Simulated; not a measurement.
System: chalcopyrite LiInTe2. Method: RPBE (plane waves, PAW).

Settings: plane-wave cutoff 520 eV, 8×8×8 k mesh, Fermi–Dirac smearing 0.01 eV, scalar-relativistic PAW data made under PBE.

On both sides of the equilibrium volume: at 35.056 Å³/atom the pressure is 0.43 GPa and the direct gap at Γ 1.429 eV; at 36.487 Å³/atom they are -0.41 GPa and 1.347 eV. The fitted bulk modulus is 20.9 GPa.

Problem. Work out the volume deformation potential of this gap and its pressure coefficient, in two ways.

Solution. a_V = dE_g/d ln V = (1.347 − 1.429)/ln(36.487/35.056) = -2.05 eV. Since dP = −B d ln V, dE_g/dP = −a_V/B = 98 meV/GPa. Straight from the pressures: (1.429 − 1.347)/(0.43 − (-0.41)) = 98 meV/GPa. At this level and over this range the gap at Γ widens under pressure.

Spin–orbit coupling is not included; with these elements it can move the gap by several tenths of an eV or more.

Note: the cell is over a tenth larger than the published one: the level's own overestimate first of all, though another phase or state, or a fault of the published cell, is possible; the bulk modulus comes from volumes at which shape and atoms were relaxed.
